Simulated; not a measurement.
**A short convergence ladder for BN (P3m1, 4 atoms in the cell)**

```
BN
1.0
    1.24574    -2.15768     0.00000
    1.24574     2.15768     0.00000
    0.00000     0.00000     6.62670
B N
2 2
Direct
  0.33333   0.66667   0.25755
  0.66667   0.33333   0.75000
  0.66667   0.33333   0.25000
  0.33333   0.66667   0.75000
```

Base method: PBE (plane waves, PAW).

Base settings: basis.ecutwfc = 420 eV; kpoints.mp_grid.grid = 11 11 4; hamiltonian.xc = pbe; hamiltonian.pseudopotentials = {kind: paw} (the program's default PAW files); scf.occupations.method = fermi_dirac; scf.occupations.width = 0.01 eV.

**The width of Fermi-Dirac smearing**

The mesh stays at the base's, so the ladder's end is converged at best in this setting alone.

BN is an insulator: once the width is far below the gap, the occupations are whole and the width no longer matters.

Only energies are tabulated.

```tsv
scf.occupations.width	free energy less the last step's (meV/atom)	energy extrapolated to zero width less the last step's (meV/atom)
1 eV	-55.76	61.62
0.5 eV	-1.50	3.35
0.2 eV	0.00	0.00
0.1 eV	0.00	0.00
0.02 eV	0.00	0.00
```

Widest scf.occupations.width that holds the free energy within 5 meV/atom of the last step, with all finer ones: 0.5 eV; the step before is off by 56 meV/atom.

Widest scf.occupations.width that holds the energy extrapolated to zero width within 1 meV/atom of the last step, with all finer ones: 0.2 eV; the step before is off by 3.4 meV/atom.

On the base run: the starting cell has typed, rounded lattice constants, without a prior relaxation at this level. Its lattice was rescaled by up to half a per cent. One atom was moved a little off its site on purpose. In the base run, with a pressure of about 7 GPa the cell is away from its equilibrium volume at this level. The program's pressure includes its estimate of the finite-basis (Pulay) stress.

Keys are those of the program.
